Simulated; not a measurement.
Start of a relaxation of a free triangular strip chain of Re atoms:

```
CELL_PARAMETERS angstrom
     13.00000     0.00000     0.00000
      0.00000    11.00000     0.00000
      0.00000     0.00000     2.37600
ATOMIC_POSITIONS crystal
  Re 0.42385 0.50000 0.00000
  Re 0.57615 0.50000 0.50000
```
Starting moments (μB, in the order of the record's atoms Re Re): 2.0 2.0.

Calculation: PBE (plane waves to 420 eV, PAW). Mesh 1×1×128. Collinear spin, started with parallel moments. Periodic along z alone, with about 11 Å of vacuum beside it. A hypothetical model. Values not marked SOC lack spin–orbit coupling. No Hubbard term is applied. Fermi–Dirac width 0.02 eV. Atoms and the period are free.

**Question.** What does it relax into, and how much energy is released?

**Answer.** The free energy falls by 0.588 eV a period.

```
CELL_PARAMETERS angstrom
     13.00000     0.00000     0.00000
      0.00000    11.00000     0.00000
      0.00000     0.00000     2.42273
ATOMIC_POSITIONS crystal
  Re 0.41566 0.50000 0.00000
  Re 0.58434 0.50000 0.50000
```
